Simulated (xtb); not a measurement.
xtb 6.7.1, GFN2-xTB: Zr(OEt)2(acac)2, 45 atoms. The geometry is a generated start, not checked to be a minimum at this level.

```
Property                   Value
-----------------  -------------
run flags                 --grad
method                  GFN2-xTB
--acc                1 (default)
--etemp (K)        300 (default)
basis functions              114
valence electrons            120
```

Charge 0 and multiplicity 1 are set for this test and not shown to be the ground state.

One run each on 1 thread. Values of broydamp tried: 0.02, 0.05, 0.1, 0.2, 0.4 (default), 0.6, 0.8, 1.

Q: How does the count of SCC iterations change with broydamp, and where is it least?

A: Fewest SCC iterations, within one of each other: 0.2 with 14, 0.4 (default) with 13, 0.6 with 13, 0.8 with 14. The count rises to 21 at 0.02. All converge to one solution.

```csv
broydamp,SCC iterations,end
0.02,21,same solution
0.05,19,same solution
0.1,16,same solution
0.2,14,same solution
0.4 (default),13,same solution
0.6,13,same solution
0.8,14,same solution
1,17,same solution
```
